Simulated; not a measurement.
# Contacts of In

Plane-wave PAW runs of the program at PBE, 420 eV, without spin–orbit coupling and spin-polarised for magnetic metals alone: periodic stacks cut from bulk faces, the metal strained to the host, one local minimum each, barriers from the potential line-up. PBE gaps are too small, so electron and hole barriers sum to less than measured.

```csv
metal face,host face,atoms; faces of host | metal; metal's strain (%),hole barrier (eV),electron barrier (eV)
(1) In (001),GaN-wz (100),52; GaN/GaN | In/In; -3.3 and +5.0 along the two in-plane axes,1.20,0.51
(2) In (001),SiC-3C (001),71; C/C | In/In; +4.0,[?],[?]
(3) In (001),SiO2-cr (001),66; O/O | In/In; -3.4,2.93,2.59
(4) In (101),MgO-rs (111),56; O/O | In/In; +0.7 and +4.3 along the two in-plane axes,[?],[?]
```

Task: What belongs in the gaps?

Result: 
- (2) In (001), hole barrier (eV): 0.39
- (2) In (001), electron barrier (eV): 0.99
- (4) In (101), hole barrier (eV): 1.62
- (4) In (101), electron barrier (eV): 2.84
